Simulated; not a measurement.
Consider this model of amorphous Al48O36N24.

```xyz
108
Lattice="10.5572 0.0000 0.0000 0.0000 10.5572 0.0000 0.0000 0.0000 10.5572" Properties=species:S:1:pos:R:3 pbc="T T T"
Al     0.1097     6.2003     7.6593
Al     8.2390     1.2109     2.8605
Al     6.0071     5.9452     8.2272
Al     3.1081    10.0803     3.8186
Al     3.7436     7.7080     8.7036
Al     3.3811     2.1706    10.5299
Al     7.9172     1.0159     8.9242
Al     3.1160     4.7133     8.2474
Al     6.5281     2.4734     0.3388
Al     7.1205     5.6689     1.1812
Al     2.5723     6.8599     5.3470
Al     5.0549     7.9931     5.8760
Al    10.2631     9.3899     2.9497
Al     4.3543     2.3656     3.3382
Al     0.9200     3.6880     9.3404
Al     9.9486     6.8233     4.8854
Al     9.9809     9.2584     8.2804
Al    10.3714     0.2038     0.5415
Al     4.8117     5.7029     3.4173
Al     7.6534     9.8229     0.9321
Al     9.7514     3.5897     4.2375
Al     8.0105     4.7944     6.2742
Al     6.4393     9.0259     8.6644
Al     4.5781     5.5679     0.3906
Al     1.8935     0.7011     8.3150
Al     8.6560     4.2249     9.1527
Al     7.2043     1.9638     5.6138
Al     7.0278     3.9181     3.2511
Al     4.2084     0.7280     6.0893
Al     5.0156     3.8122     5.8539
Al     9.7284     6.2674     2.3002
Al     1.1776     9.1283     5.7675
Al     8.5067     7.1819     9.8396
Al     8.8854    10.4403     5.6918
Al     2.4887     9.5113     0.2580
Al     2.1395     3.8013     5.2451
Al     5.2054     8.5093     0.9173
Al     7.3863     7.7835     3.2610
Al     6.0802     9.9854     4.0194
Al    10.1081     2.7268     6.9848
Al     1.7763     2.1130     2.2132
Al     1.9462     5.2037     2.4815
Al     0.7568     7.5422     0.0363
Al     7.6230     7.9626     6.3139
Al    10.0229     3.3249     1.3591
Al     2.3877     7.6700     2.3731
Al     4.6773     0.3643     9.1374
Al     1.1006     1.1499     4.6577
O      2.3238     7.9808     9.7824
O      4.3748     6.6735     4.8371
O      7.6543     8.7337     9.9662
O      3.4571     2.4777     1.6912
O      6.3952     0.2071     8.2661
O      5.0334     1.9048    10.0470
O     10.0429     5.3160     3.9062
O      7.6233     2.7944     9.3624
O      0.9874     9.8749     7.5461
O      6.9133     2.3321     2.2021
O      0.5404     1.8151     0.8378
O      1.6951     0.5131     2.9922
O      5.8132     6.8588     0.5926
O      8.5545     6.7987     0.9909
O      8.6478     1.5472     6.9108
O      3.5390     8.8853     1.6220
O      0.8162     2.2156     8.1920
O      2.4718     0.2762     5.4549
O      1.0279     3.7472     2.2640
O      4.5886     0.5484     3.3716
O      2.6853     2.5534     4.0690
O      1.3902     5.2011     8.3815
O      2.1248     5.3492     4.2966
O      6.6270     6.0531     2.9662
O      7.2536     0.7696     0.1045
O      8.4235     4.5326     2.0009
O      9.5798     0.1282     9.4103
O      3.6072     0.6979     7.7209
O      3.4282     7.7606     6.9039
O      7.5540     5.7319     9.2663
O      6.3010     4.7822     6.8733
O      9.5789     2.3984     2.9204
O      2.7016     3.5712     9.6994
O      8.5215     6.4636     5.9470
O      4.7058     9.7206     5.3653
O      5.9472     4.3104     0.6685
N      0.7454     7.1851     6.1187
N      0.7660     9.1984     1.0137
N     10.4784    10.2096     4.7756
N      5.2143     3.9582     3.8790
N      0.4672     2.8144     5.3771
N      6.1809     7.6329     7.4768
N      4.3239     5.8760     9.0766
N      9.4377     4.4437     7.4556
N      6.6679     8.3309     4.8225
N      2.2437     8.4071     4.1052
N      7.5913     0.5471     4.4759
N     10.0298     4.1463    10.3089
N      5.4297     2.0378     5.8956
N      3.5952     5.9506     1.9887
N      6.4642     9.1141     2.1788
N      2.6667     0.5586    10.0164
N      4.8118     9.0738     9.6540
N      8.6599     9.2390     7.0417
N      7.9763     3.5706     4.8836
N      0.9388     6.5365     1.6416
N     10.1421     7.4667     9.0562
N      9.3132     7.7843     3.4025
N      9.0985    10.4462     1.8816
N      3.3541     4.1902     6.5454
```

Calculation: PBE, scalar-relativistic without spin-orbit coupling (plane waves to 420 eV, PAW).

A CHGNet melt-quench gave the starting glass, which DFT then relaxed. O and N atoms were pushed apart under 1.9 Å during the dynamics, to hinder bonds among them. The hot cell started wider than the set density and was brought back towards it in steps. It is the lowest in DFT energy of 2 quenches. It is a model cell: composition and starting density were chosen by hand, and all elements were melted together. No dispersion term was used. A short ab initio anneal came between quench and relaxation. Its density started from a set value of 3.16 and ended at 3.11 g/cm³. The simulated quench (nominally 290 K/ps over its main leg) is rapid and tends to freeze in more defects than a deposited or slowly cooled glass has. Values belong to this one cell and scatter from quench to quench. The volume was free in the relaxation, at fixed shape. Stress components on the final sampling reach 1.6 GPa.

Neighbours within Al-Al 2.66 Å, Al-O 2.34 Å, Al-N 2.34 Å, O-O 1.58 Å, O-N 1.64 Å, N-N 1.70 Å count as bonded. Two cations that share two anions don't count as bonded, nor two that share one unless they lie closer than Al-Al 2.59 Å.

Question: Give the coordination numbers, mean bond lengths and angles.

Answer: 
| Property | Result |
|---|---|
| Mean coordination of Al by anions | 4.29 (34 with 4, 14 with 5) |
| Mean coordination of O | 3.17 (30 with 3, 6 with 4) |
| Mean coordination of N | 3.83 (4 with 3, 20 with 4) |
| Mean Al-O bond | 1.871 Å (spread 0.104 Å, 114 counted) |
| Mean Al-N bond | 1.908 Å (spread 0.084 Å, 92 counted) |
| Bond angle at Al | mean 107.9°, spread 19.4° |
| Bond angle at O | mean 114.5°, spread 17.2° |
| Bond angle at N | mean 110.1°, spread 14.1° |

Question: List the pairs of like atoms that count as bonded by the rules above.

Answer: There are none by these rules.
